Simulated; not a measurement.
A stack in vacuum: Sb-slab (2×2, 24 Sb atoms) on WSe2 (√7×√7), started at antiparallel, shifted by (1/3,2/3) (WSe2 trigonal-prismatic (1H); layers strained to one cell); the local minimum reached from one starting spacing, with eight Sb atoms held in the plane, and another start can end elsewhere.

Calculation: PBE+D3(BJ) (plane waves to 420 eV, PAW). Spin–orbit coupling is left out; with elements this heavy it can move edges by tenths of an eV. Its k-point mesh 5×5×1, Fermi–Dirac width 0.05 eV. A dipole correction is on.

Question: Predict its spacing, binding and band alignment.

Answer: The gap between facing atomic planes is 3.19 Å and the step of the vacuum level across the stack (top less bottom) comes out as +0.18 eV. The in-plane strain of Sb-slab against the same thin slab relaxed alone is +2.6 %. The interaction energy of the frozen layers is -24.8 meV/Å², the interaction energy without the D3 term at this geometry is +4.0 meV/Å² and the work functions of the lower and upper faces is 4.04 and 4.21 eV. The electron and hole barriers of WSe2, by shifting the isolated sheet's edges rigidly with the potential inside it is 0.62 and 1.03 eV and the work function of the Sb-slab alone, frozen as in the stack, is 4.33 eV. The electron barrier by the Schottky–Mott rule, from the layers frozen as in the stack is 0.92 eV. On this k-point mesh the stack itself shows a gap of 0.18 eV, so the first two barriers depend on where the Fermi level falls in it.
